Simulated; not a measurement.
Ti, thickness series

The reference is Ti in the hcp (Mg type) structure (space group P6_3/mmc, No. 194; a = 2.9359 Å, c = 4.6364 Å). Axes: x lies along a and z along c of the hexagonal cell.

Free-standing slabs (1 atom(s) a layer) normal to the z axis with 15 Å of vacuum; in-plane cell held at bulk.

Computed with r2SCAN, PAW, 500 eV (no SOC).

Notes on the quantities. excess energy per area of both faces: slab less bulk energy over the cell's area: twice a surface energy; uncertain by up to 0.2 J/m²; layer's space group: with vacuum.

| change | excess energy per area of both faces | shortest interatomic distance | thickness between the outermost nuclei | layer's space group |
|---|---|---|---|---|
| base | – | 2.872 Å | – | – |
| 1 layer | – | 2.936 Å | – | P6/mmm (No. 191) |
| 2 layers | 4.15 J/m² | ___ | 2.05 Å | P-3m1 (No. 164) |
| 3 layers | 4.5 J/m² | 2.788 Å | 4.43 Å | P-6m2 (No. 187) |
| 4 layers | 4.4 J/m² | 2.733 Å | 6.74 Å | P-3m1 (No. 164) |
| 5 layers | 4.4 J/m² | ___ | 9.05 Å | P-6m2 (No. 187) |
| 6 layers | 4.4 J/m² | 2.744 Å | 11.37 Å | P-3m1 (No. 164) |
| 7 layers | 4.4 J/m² | ___ | 13.69 Å | P-6m2 (No. 187) |

**Question.** Complete the table.

**Answer.** 
- 2 layers, shortest interatomic distance: 2.658 Å
- 5 layers, shortest interatomic distance: 2.741 Å
- 7 layers, shortest interatomic distance: 2.742 Å

The excess energy carries the mismatch between the slab's and the bulk's meshes. No phonon test of stability was made. All final runs are without spin polarisation.
